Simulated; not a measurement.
Start from AlN in the wurtzite structure (space group P6_3mc, No. 186; a = 3.130 Å, c = 5.017 Å). Axes: x lies along a and z along c of the hexagonal cell.

Method: PBE/PAW, no SOC, earlier PAW set.

Modification: uniaxial strain ε_yy = +2.37 %, all other strain components held at zero; the atoms relax in the strained cell.

**Question.** Predict the stress tensor and what it implies for the stiffness.

**Answer.** Stress of the strained cell less that of the base (GPa, compression positive):
```
  -2.68    0.00    0.00
   0.00   -8.53    0.00
   0.00    0.00   -2.22
```

Then −Δσ_ii/ε with ε = 0.0237 gives secant stiffness values (nonlinear terms included at this strain): C22 ≈ 360 GPa, C12 ≈ 113 GPa and C23 ≈ 93 GPa.

As a check, the harmonic strain energy −½ V₀ Δσ:ε is 6.7 meV/atom; the computed energy rise is 6.8 meV/atom.

Whether these cells are dynamically stable was not tested.
